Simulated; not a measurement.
## What one layer a cell, next layer shifted by a/√3 one way, start R3m does to MoSe2

Start from MoSe$_{2}$ in the 2H-MoS2 type structure (space group P6_3/mmc, No. 194; a = 3.305 Å, c = 13.091 Å; layered, stacked along the Cartesian z axis).

Modification: the layers are restacked (one layer a cell, next layer shifted by a/√3 one way, start R3m; a/√3 is a third of the long diagonal of a hexagonal layer's cell, and shifts in brackets are in units of the in-plane vectors) and relaxed.

All numbers come from an electronic-structure code, r2SCAN+rVV10, PAW, cutoff 500 eV, without spin-orbit coupling, earlier PAW set. k-mesh 12×12×12 (Γ-centred); smearing 0.05 eV (Fermi–Dirac), for the changed cell.

```tsv
quantity	base	changed	shift
density	6.81 g/cm³	6.81 g/cm³	0.00 g/cm³
energy relative to the base (σ→0)	0 meV/atom	+1 meV/atom	+1 meV/atom
band gap	0.98 eV	1.01 eV	+0.022 eV
gap character (in this cell's own zone, which can be folded)	–	indirect, T → Γ–S₀ (53 % along)	–
```

Final structure:

```
CELL_PARAMETERS angstrom
      1.65389     0.95487     6.53187
     -1.65389     0.95487     6.53187
      0.00000    -1.90975     6.53187
ATOMIC_POSITIONS crystal
  Se 0.33322 0.33322 0.33322
  Mo 0.75107 0.75107 0.75107
  Se 0.50218 0.50218 0.50218
```

No phonon test of stability was made. Labels are those of the standard path for the cell's own space group.
